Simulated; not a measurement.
```yaml
crystal:
  lattice:
    - [4.38227, 0.00000, 0.00000]
    - [-2.19113, 3.79516, 0.00000]
    - [0.00000, 0.00000, 32.19775]
  atoms:
    - { symbol: Cd, position: [0.00000, 0.00000, 0.99998] }
    - { symbol: Se, position: [0.00000, 0.00000, 0.08343] }
    - { symbol: Cd, position: [0.66667, 0.33333, 0.11102] }
    - { symbol: Se, position: [0.66667, 0.33333, 0.19442] }
    - { symbol: Cd, position: [0.33333, 0.66667, 0.22218] }
    - { symbol: Se, position: [0.33333, 0.66667, 0.30563] }
    - { symbol: Cd, position: [0.66667, 0.33333, 0.33332] }
    - { symbol: Se, position: [0.66667, 0.33333, 0.41677] }
    - { symbol: Cd, position: [0.33333, 0.66667, 0.44436] }
    - { symbol: Se, position: [0.33333, 0.66667, 0.52775] }
    - { symbol: Cd, position: [0.00000, 0.00000, 0.55551] }
    - { symbol: Se, position: [0.00000, 0.00000, 0.63896] }
    - { symbol: Cd, position: [0.33333, 0.66667, 0.66665] }
    - { symbol: Se, position: [0.33333, 0.66667, 0.75010] }
    - { symbol: Cd, position: [0.00000, 0.00000, 0.77769] }
    - { symbol: Se, position: [0.00000, 0.00000, 0.86108] }
    - { symbol: Cd, position: [0.66667, 0.33333, 0.88885] }
    - { symbol: Se, position: [0.66667, 0.33333, 0.97230] }
```

Computed with PBE (plane waves to 420 eV, PAW). Spin–orbit coupling is left out; PBE gaps are too small against experiment. Its k-point mesh 9×9×2, Fermi–Dirac width 0.01 eV.

### Question
Which polytype is this, and how does it compare with the cubic form?

### Answer
CdSe 9R (hch), stacking ACBCBABAC, hexagonality 67 %, space group R3m (a stacking that need not occur in nature); +0.7 meV/atom against 3C, layer spacing over a = 0.8164 (ideal 0.8165), PBE gap 0.53 eV.
